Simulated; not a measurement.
Cell and atoms of molten Hf$_{9}$Al$_{24}$O$_{54}$: The frame is taken from the liquid, at a set temperature of 3300 K (mean kinetic temperature of the stretch 3611 K), run with the CHGNet potential and a short-range wall. O atoms were pushed apart under 1.9 Å during the dynamics, to hinder bonds among them. The volume is set by the preparation, not predicted. It is a model cell: composition and starting density were chosen by hand, and all elements were melted together. The stretch lasted under a few ps.

```yaml
crystal:
  lattice:
    - [9.93795, 0.00000, 0.00000]
    - [0.00000, 9.93795, 0.00000]
    - [0.00000, 0.00000, 9.93795]
  atoms:
    - { symbol: Hf, position: [0.71794, 0.74947, 0.77439] }
    - { symbol: Hf, position: [0.11124, 0.59158, 0.14611] }
    - { symbol: Hf, position: [0.05287, 0.38919, 0.33993] }
    - { symbol: Hf, position: [0.46610, 0.41251, 0.31731] }
    - { symbol: Hf, position: [0.71594, 0.19418, 0.82447] }
    - { symbol: Hf, position: [0.48015, 0.02869, 0.26982] }
    - { symbol: Hf, position: [0.15419, 0.14335, 0.13277] }
    - { symbol: Hf, position: [0.71683, 0.83719, 0.43785] }
    - { symbol: Hf, position: [0.81656, 0.40762, 0.54270] }
    - { symbol: Al, position: [0.83675, 0.33324, 0.06897] }
    - { symbol: Al, position: [0.55527, 0.51289, 0.59417] }
    - { symbol: Al, position: [0.18959, 0.19352, 0.48223] }
    - { symbol: Al, position: [0.91103, 0.58507, 0.93545] }
    - { symbol: Al, position: [0.54015, 0.59356, 0.96576] }
    - { symbol: Al, position: [0.18644, 0.74706, 0.86917] }
    - { symbol: Al, position: [0.34139, 0.43942, 0.86135] }
    - { symbol: Al, position: [0.26062, 0.02087, 0.83829] }
    - { symbol: Al, position: [0.49196, 0.26842, 0.01799] }
    - { symbol: Al, position: [0.95784, 0.12701, 0.56414] }
    - { symbol: Al, position: [0.96396, 0.98660, 0.90180] }
    - { symbol: Al, position: [0.47917, 0.89381, 0.01988] }
    - { symbol: Al, position: [0.88791, 0.06691, 0.27723] }
    - { symbol: Al, position: [0.64311, 0.14229, 0.49348] }
    - { symbol: Al, position: [0.16204, 0.50753, 0.67703] }
    - { symbol: Al, position: [0.31417, 0.68143, 0.43336] }
    - { symbol: Al, position: [0.32860, 0.79284, 0.21299] }
    - { symbol: Al, position: [0.36284, 0.23537, 0.69415] }
    - { symbol: Al, position: [0.39800, 0.95414, 0.55543] }
    - { symbol: Al, position: [0.73974, 0.58897, 0.24824] }
    - { symbol: Al, position: [0.04988, 0.29102, 0.82966] }
    - { symbol: Al, position: [0.95883, 0.68534, 0.55770] }
    - { symbol: Al, position: [0.11280, 0.91393, 0.44983] }
    - { symbol: Al, position: [0.44334, 0.78824, 0.75916] }
    - { symbol: O, position: [0.02275, 0.03201, 0.06143] }
    - { symbol: O, position: [0.45223, 0.79390, 0.33529] }
    - { symbol: O, position: [0.96730, 0.22364, 0.41946] }
    - { symbol: O, position: [0.47378, 0.44873, 0.98040] }
    - { symbol: O, position: [0.86693, 0.24727, 0.20840] }
    - { symbol: O, position: [0.29349, 0.88131, 0.43736] }
    - { symbol: O, position: [0.12679, 0.79192, 0.28307] }
    - { symbol: O, position: [0.89448, 0.66406, 0.71720] }
    - { symbol: O, position: [0.40436, 0.15280, 0.51512] }
    - { symbol: O, position: [0.00313, 0.49420, 0.56751] }
    - { symbol: O, position: [0.38645, 0.24425, 0.87706] }
    - { symbol: O, position: [0.72581, 0.62075, 0.92494] }
    - { symbol: O, position: [0.20458, 0.29018, 0.63602] }
    - { symbol: O, position: [0.89014, 0.51955, 0.37709] }
    - { symbol: O, position: [0.96882, 0.27098, 0.69585] }
    - { symbol: O, position: [0.65222, 0.65922, 0.52964] }
    - { symbol: O, position: [0.15983, 0.15506, 0.89754] }
    - { symbol: O, position: [0.85320, 0.50868, 0.10906] }
    - { symbol: O, position: [0.28440, 0.64499, 0.11344] }
    - { symbol: O, position: [0.95307, 0.82901, 0.49197] }
    - { symbol: O, position: [0.19414, 0.52496, 0.34535] }
    - { symbol: O, position: [0.49729, 0.72159, 0.07860] }
    - { symbol: O, position: [0.14113, 0.06571, 0.59501] }
    - { symbol: O, position: [0.41732, 0.18684, 0.15647] }
    - { symbol: O, position: [0.39163, 0.03566, 0.74876] }
    - { symbol: O, position: [0.78573, 0.16384, 0.62586] }
    - { symbol: O, position: [0.54558, 0.67281, 0.81082] }
    - { symbol: O, position: [0.90527, 0.13823, 0.86132] }
    - { symbol: O, position: [0.09872, 0.37033, 0.13757] }
    - { symbol: O, position: [0.09005, 0.89200, 0.79641] }
    - { symbol: O, position: [0.04153, 0.03143, 0.33594] }
    - { symbol: O, position: [0.62187, 0.16784, 0.31686] }
    - { symbol: O, position: [0.60362, 0.36849, 0.43331] }
    - { symbol: O, position: [0.66646, 0.34300, 0.99410] }
    - { symbol: O, position: [0.59228, 0.93149, 0.14949] }
    - { symbol: O, position: [0.62002, 0.49186, 0.22048] }
    - { symbol: O, position: [0.46738, 0.40170, 0.67522] }
    - { symbol: O, position: [0.42717, 0.54410, 0.46300] }
    - { symbol: O, position: [0.31137, 0.95053, 0.15436] }
    - { symbol: O, position: [0.62275, 0.08302, 0.95650] }
    - { symbol: O, position: [0.13927, 0.64582, 0.58261] }
    - { symbol: O, position: [0.79167, 0.74265, 0.30744] }
    - { symbol: O, position: [0.32763, 0.61021, 0.82229] }
    - { symbol: O, position: [0.34955, 0.83892, 0.90356] }
    - { symbol: O, position: [0.22796, 0.19890, 0.30243] }
    - { symbol: O, position: [0.08716, 0.61100, 0.93293] }
    - { symbol: O, position: [0.72435, 0.43324, 0.69646] }
    - { symbol: O, position: [0.80931, 0.02269, 0.42381] }
    - { symbol: O, position: [0.81839, 0.87933, 0.90088] }
    - { symbol: O, position: [0.36276, 0.75734, 0.59522] }
    - { symbol: O, position: [0.58126, 0.87249, 0.68034] }
    - { symbol: O, position: [0.18079, 0.39271, 0.81240] }
    - { symbol: O, position: [0.58024, 0.97508, 0.42716] }
    - { symbol: O, position: [0.91723, 0.40261, 0.90869] }
```

Level of theory: PBE, scalar-relativistic without spin-orbit coupling (plane waves to 420 eV, PAW). Sampling: the zone centre alone; Fermi-Dirac width 0.1 eV; no spin polarisation.

What static pressure (without the ions' kinetic part) does the frame have on this sampling and cutoff?

107.9 kbar

Which atoms bear the largest forces, and how large is the r.m.s. force component?

O48 (8.68 eV/Å along [-0.29, -0.05, -0.96]), Al31 (7.92 eV/Å along [0.40, -0.86, 0.31]), O39 (7.07 eV/Å along [-0.74, 0.67, -0.08]), Al29 (6.95 eV/Å along [0.98, 0.21, -0.03]), O69 (6.81 eV/Å along [-0.92, -0.39, -0.10]), O70 (6.54 eV/Å along [-0.60, -0.57, 0.55]), Al14 (6.03 eV/Å along [0.66, 0.70, 0.27]), Al17 (5.91 eV/Å along [-0.94, -0.12, 0.33]). The r.m.s. component is 2.32 eV/Å.
